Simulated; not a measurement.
Response to strain in YN

Take YN in the rock salt structure (space group Fm-3m, No. 225; a = 4.856 Å) as the base. Axes: x, y, z lie along the cube axes.

Strains are applied to the cell and any free atomic positions relax.

Level of theory: PBEsol, without spin-orbit coupling.

Notes on the quantities. energy relative to the base: free energy F.

| uniaxial strain ε_zz (%) | energy relative to the base (meV/atom) |
|---|---|
| 0 | 0.0 |
| 0.5 | ? |
| 1 | 1.5 |
| 1.5 | 3.3 |
| 2 | 5.7 |
| 2.5 | 8.8 |
| 3 | 12.4 |

Problem. Fit ΔE = Aε² + Bε³ (ε in %) to the rows shown and predict the withheld row.

Solution. Least squares on the printed values gives A = 1.54 and B = -0.055 meV/atom (largest residual 0.0 meV/atom); this predicts 0.4 meV/atom, and the run gives 0.4 meV/atom, in agreement.

No phonon test of stability was made.
